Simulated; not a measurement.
Data:

```
CELL_PARAMETERS angstrom
      0.15250     2.43773     2.01771
      2.43773     0.15250     2.01771
      2.59024     2.59024     0.00000
ATOMIC_POSITIONS crystal
  Ga 0.00819 0.00819 0.99181
  N  0.24181 0.24181 0.25819
```

Calculation: r2SCAN with spin-orbit coupling, rigid bands (plane waves, PAW). Condition of this run: uniaxial stress along [110] of -28 GPa (compression positive) (the target of the relaxation). How the cell was made: cell and atoms relaxed with PBEsol, then loaded as said.

Problem. What conductivity effective mass do dilute electrons have at 300 K?

Solution. 0.150 (x), 0.150 (y), 0.116 (z) mₑ.

Problem. Predict the hole conductivity mass (n e² τ/σ) at 300 K, by direction if it differs.

Solution. 1.10 (x), 1.10 (y), 0.22 (z) mₑ.

Problem. And the band gap?

Solution. 1.23 eV at this level; semilocal functionals usually fall short of the measured gap.

The masses are taken from the diagonal of the conductivity tensor along the Cartesian axes. The tensor also has an xy part, so in the plane the masses along [110], the stress axis, and across it differ, though x and y agree. Rigid bands, one relaxation time for all states, no polarons. Geometry: cell and atoms relaxed with PBEsol.
